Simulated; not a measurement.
# InP, alloy series

Base system: InP in the zinc blende structure (space group F-43m, No. 216; a = 5.960 Å).

The other end (x = 1) is AlP in the zinc blende structure (space group F-43m, No. 216): 20.89 Å³/atom, gap 1.63 eV.

Al replaces a fraction x of In; each row is one arrangement (x, atoms in the cell, starting space group or random), fully relaxed.

All numbers come from DFT with PBE, PAW potentials and a 420 eV plane-wave cutoff, no spin-orbit coupling.

Candidates:
(a) x(Al) = 0.75, 8 atoms, P-4m2
(b) x(Al) = 0.25, 8 atoms, P-4m2
(c) x(Al) = 0.5, 4 atoms, R3m

Base values:

Band gap: 0.44 eV

### Question
Order them by band gap, highest first.

### Answer
(a) x(Al) = 0.75, 8 atoms, P-4m2 (1.61 eV), (c) x(Al) = 0.5, 4 atoms, R3m (1.41 eV), (b) x(Al) = 0.25, 8 atoms, P-4m2 (0.95 eV)

Each cell is one ordered arrangement of few atoms, which overstates ordering effects compared with a random alloy. Stability against distortions was not tested.
